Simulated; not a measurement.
A run: KF with a change (uniaxial strain ε_zz = −1.00 %); Kohn–Sham DFT with the PBE functional, run with PAW and 420 eV plane waves, no SOC.

Input:

Input:
```yaml
crystal:
  lattice:
    - [0, 2.7103720322, 2.6832683119]
    - [2.7103720322, 0, 2.6832683119]
    - [2.7103720322, 2.7103720322, 0]
  atoms:
    - { symbol: K, position: [0, 0, 0] }
    - { symbol: F, position: [0.5, 0.5, 0.5] }
basis: { ecutwfc: 420, ecutrho_ratio: 4, xc_grid: 2, fft_grid_basis: typed }
kpoints: { mp_grid: { grid: [11, 11, 11] } }
hamiltonian:
  xc: pbe
  dispersion: none
  pseudopotentials: { kind: paw }
scf: { occupations: { method: fermi_dirac, width: 0.05 }, convergence: { dr2_threshold: 0.0000000002 } }
relax: { f_tol: 0.005, max_steps: 50 }
output: { forces: true, stress: true }
checkpoint: { write: state.ck, write_every: 1000 }
```

Output (explanatory and most iteration lines left out):

```
Relaxation: its limit of steps is 50 (relax.max_steps)
Pseudopotential: K, paw, valence charge 9
Pseudopotential: F, paw, valence charge 7
Crystal: 2 atoms, lattice volume = 39.423 Å³
Basis set: ecut = 420 eV, 749 PW (Γ), exchange–correlation on 54×54×54 points (8 copies of the dense FFT grid, shifted against one another)
Bands: 12, of which v1, the nominal top of the filled ones, is band 8 counted from 1 (7 counted from 0)
Symmetry: 16 space group operations
Space group: I4/mmm (ITA 139), of the structure as read, at distance tolerance 3.4e-5 Å
k-points: 126 of 1331
Functional: x = pbe(κ = 0.804, μ = 0.2195149727645171), c = pbe(β = 0.06672455060314922)
SCF iter   1: F=—  HF=-2348.802265 eV  |F-HF|=—  |Δ(HF+E_count)|=         —  Δρ=6.47e-4  dr2=8.03e-5  ethr=1.77e-3  ⟨swp⟩=5.8  Hψ=9720  notcnv=0
SCF iter   2: F=—  HF=-2348.802200 eV  |F-HF|=—  |Δ(HF+E_count)|=   6.48e-5  Δρ=9.90e-4  dr2=2.95e-4  ethr=5.02e-7  ⟨swp⟩=2.2  Hψ=3571  notcnv=0
SCF 1 converged in 9 iterations: F = -2348.802173 eV  dr2 = 4.39e-12
relax step   1: F+E_penalty+E_count = -2348.80217279 eV  Δ(F+E_penalty+E_count) = +0.000e0 eV  max|allowed force component| = 1.302e-29 eV/Å  Δτ_max = 0.0000 Å  (9 SCF iters, accepted)
SCF converged after 9 iterations
Free energy (F): -2348.802173 eV
Internal energy: -2348.802173 eV  (E = F + TS)
E sigma→0 (E₀):  -2348.802173 eV
Fermi energy:    4.373804 eV
--- Forces (eV/Å), atoms counted from 1 ---
  atom   1  K     -0.00000000    -0.00000000     0.00000000
  atom   2  F      0.00000000     0.00000000    -0.00000000
--- Stress (GPa, compression-positive) ---
        0.145729       0.000000       0.000000
        0.000000       0.145729      -0.000000
        0.000000      -0.000000       0.631271
  P = ⅓ Tr σ = 0.3076 GPa (3.076 kbar)
--- Relaxed structure (1 steps of the walk, 1 accepted, 0 SCFs on fresh bases) ---
  atoms:
    - { symbol: K, position: [0.0, 0.0, 0.0] }
    - { symbol: F, position: [0.5, 0.5, 0.5] }
```

Whether these cells are dynamically stable was not tested. The cell was made from KF in the rock salt structure (space group Fm-3m, No. 225) by this change: uniaxial strain ε_zz = −1.00 %.
